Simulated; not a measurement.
## P: strain tensor (xx, yy, zz, yz, xz, xy) = (+0.29, −2.18, +0.97, +0.59, +0.75, −0.20) %

Start from P in the black-P type structure (space group Cmce, No. 64; a = 3.3499 Å, b = 9.8982 Å, c = 3.8267 Å; layered, stacked along the Cartesian y axis). This is the cell as relaxed at the level below, which shrinks c far too much (from 4.38 Å at the start) and closes the gap: real black phosphorus is a narrow-gap semiconductor. Axes: x, y, z lie along a, b, c of the conventional cell.

One thing is altered: strain tensor (xx, yy, zz, yz, xz, xy) = (+0.29, −2.18, +0.97, +0.59, +0.75, −0.20) %; the atoms relax in the strained cell.

Calculations: plane-wave PAW DFT at the PBEsol-D3(BJ) level (unnamed code 420 eV), spin-orbit coupling left out. Γ-centred 15×15×12 mesh, Fermi–Dirac width 0.05 eV.

| quantity | base | changed | shift |
|---|---|---|---|
| volume per atom | 15.86 Å³ | 15.71 Å³ | -0.15 Å³ |
| space group | Cmce (No. 64) | P-1 (No. 2) | – |
| shortest interatomic distance | 2.234 Å | 2.229 Å | -0.005 Å |
| energy relative to the base (free energy F) | 0 meV/atom | +4.1 meV/atom | +4.1 meV/atom |
| pressure (mean of the normal stresses, compression positive) | 0.0 GPa | 0.6 GPa | +0.6 GPa |
| band gap | zero | zero | – |
| largest internal atomic displacement | – | 0.025 Å | – |
| stress (xx, yy, zz, yz, xz, xy; compression positive) (rough) | – | (-0.1, 2.3, -0.4, -0.3, -1.7, 0.1) GPa | – |

Without a gap, meshes like the base's 15×15×12 leave anisotropic stresses uncertain by several tenths of a GPa, and small strain energies with them. No phonon test of stability was made.
